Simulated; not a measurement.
A structure of Cu2CdSn(S,Se)4 alloy cell CdCu2SnS2Se2 (kesterite start) off equilibrium:

```yaml
crystal:
  lattice:
    - [5.73209, 0.00000, 0.00000]
    - [0.00000, 5.73209, 0.00000]
    - [0.00000, 0.00000, 11.47623]
  atoms:
    - { symbol: Cu, position: [0.00000, 0.00000, 0.00000] }
    - { symbol: Cu, position: [0.50000, 0.50000, 0.50000] }
    - { symbol: Cu, position: [0.00000, 0.50000, 0.27080] }
    - { symbol: Cu, position: [0.50000, 0.00000, 0.72919] }
    - { symbol: Cd, position: [0.50000, 0.00000, 0.26525] }
    - { symbol: Cd, position: [0.00000, 0.50000, 0.73475] }
    - { symbol: Sn, position: [0.00000, 0.00000, 0.50000] }
    - { symbol: Sn, position: [0.50000, 0.50000, 0.00000] }
    - { symbol: Se, position: [0.21807, 0.74397, 0.13073] }
    - { symbol: S, position: [0.72232, 0.24272, 0.61362] }
    - { symbol: S, position: [0.24272, 0.27768, 0.38638] }
    - { symbol: Se, position: [0.74397, 0.78193, 0.86927] }
    - { symbol: S, position: [0.27768, 0.75728, 0.61362] }
    - { symbol: Se, position: [0.78193, 0.25603, 0.13073] }
    - { symbol: Se, position: [0.25603, 0.21807, 0.86927] }
    - { symbol: S, position: [0.75728, 0.72232, 0.38638] }
```

Level of theory: PBE (plane waves to 420 eV, PAW). No spin–orbit coupling. Its k-point mesh 4×4×2, Fermi–Dirac width 0.01 eV.

### Question
What forces act on the atoms (eV/Å, in the order given), and what is the pressure?

### Answer
```tsv
atom	Fx	Fy	Fz
Cu1	0.000	0.000	0.000
Cu2	0.000	0.000	0.000
Cu3	0.000	0.000	-0.017
Cu4	0.000	0.000	0.017
Cd5	0.000	0.000	-0.152
Cd6	0.000	0.000	0.152
Sn7	0.000	0.000	0.000
Sn8	0.000	0.000	0.000
Se9	-0.100	0.043	0.078
S10	-0.060	-0.005	0.164
S11	-0.005	0.060	-0.164
Se12	0.043	0.100	-0.078
S13	0.060	0.005	0.164
Se14	0.100	-0.043	0.078
Se15	-0.043	-0.100	-0.078
S16	0.005	-0.060	-0.164
```

Pressure: 0.06 GPa.
